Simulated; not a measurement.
Ge2Sb2Te5: pressure 18 GPa

Base system: Ge2Sb2Te5 in the Petrov stacking, with Sb inside the layered block and Ge next to the van der Waals gap (space group P-3m1, No. 164; a = 4.1422 Å, c = 16.6837 Å). The Kooi–De Hosson stacking, with Ge and Sb swapped, is usually calculated to be lower in energy.

One thing is altered: a hydrostatic pressure of 18 GPa.

All numbers come from DFT with PBEsol-D3(BJ), PAW potentials and a 420 eV plane-wave cutoff, without spin-orbit coupling. Settings: 13×13×3 k-points, 0.05 eV Fermi–Dirac smearing.

- Volume per atom = 21.53 Å³ (base 27.54 Å³)
- Density = 8.80 g/cm³ (base 6.88 g/cm³)
- Lattice parameter a = 3.559 Å (base 4.142 Å)
- c/a ratio = 4.966 (base 4.028)
- Shortest interatomic distance = 2.652 Å (base 2.782 Å)
- Enthalpy H = E + PV relative to the base's energy = +2.72 eV/atom
- Band gap = zero (base zero)

From pressure 18 GPa on, the axis ratios lie over 15 % from the base's, so the cell there is far from its starting form. With Sb and Te present, leaving out spin-orbit coupling can change the band edges. Load acts through the strain it causes; cell and atoms are relaxed under it. Whether these cells are dynamically stable was not tested. Competing high-pressure phases were not computed. All final runs are without spin polarisation. The program warned that a D3 coordination switch lies within reach, so dispersion energies are less smooth here. The zero or small gap of Ge2Sb2Te5 can change with the level of theory.
